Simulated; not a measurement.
The slab is beta-cristobalite SiO2(111) with single silanols, 2x2 cell, lowest Si atoms H-capped and held; cell 10.3 x 10.3 Å at 60°; in-plane lattice constant set by hand; about 7 Å thick over the host's atoms, 24 atoms held. These are PBE-D3(BJ) (plane waves to 420 eV, PAW) values and carry that method's errors. k mesh 1 x 1 x 1. The slab states were run without spin polarisation. No Hubbard U. Slab thickness, cell and mesh are as stated and are not converged limits. No zero-point or entropy terms are included. Each state was relaxed from one prepared geometry.

End state of this step: MoF6 exchanges a ligand with a surface O-H group and HF forms. Atoms near the product:

```
atom     x (Å)   y (Å)   z (Å)
------  ------  ------  ------
Si(4)    2.261   4.544   7.611
Si(8)    5.079   0.080   7.652
Si(12)   7.407   4.558   7.551
O(19)    2.339   3.200   6.693
O(21)    4.002   1.161   7.088
O(27)    3.374   5.634   7.166
O(29)    5.961   5.255   7.499
O(34)    6.563   0.750   7.510
O(50)    7.769   4.190   9.152
H(51)    4.084   3.568   9.577
O(52)    2.556   4.174   9.194
H(53)    1.799   3.783   9.669
O(54)    4.711  -0.238   9.202
Mo(a0)   8.723   4.012  10.693
F(a1)    4.970   3.216   9.663
F(a2)    9.817   3.912  12.195
F(a3)   10.196   3.257   9.757
F(a4)    7.390   4.693  11.753
F(a5)    8.170   2.270  10.987
F(a6)    9.487   5.698  10.405
```

What energy does it take to move HF into the gas, one a cell, with the surface relaxed behind it, and what are its closest contacts before it leaves?

0.49 eV. Its closest contacts to the rest of the cell: H(51)...O(52) 1.69 Å, H(51)...H(53) 2.30 Å, F(a1)...O(52) 2.64 Å.

The cristobalite slab is an idealised model of a hydroxylated silica surface, not a relaxed bulk phase.
